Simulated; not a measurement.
# A constructed model of the (110) surface of bcc Mo, a cell of two sites (a+b, b-a) layer of O, one a cell, on the site that continues the host's stacking (bottom of the slab: a bare face, its two planes held)

Level of theory: PBE (plane waves to 420 eV, PAW).

Model: 13-atom slab, 12.9 Å thick at the start with caps and adatoms (thin: gaps and levels are the slab's own), 12x9x1 mesh, Fermi-Dirac 0.1 eV, dipole correction, 4 atoms held, the rest relaxed; symmetry of the start imposed; no spin, no spin-orbit, no U. It is one candidate, not shown to be the stable structure of the face.

```yaml
work_function_of_the_top_face: 4.82 eV
energy_released_by_relaxation: 1.37 eV
cost: roughly 10 core-minutes
```
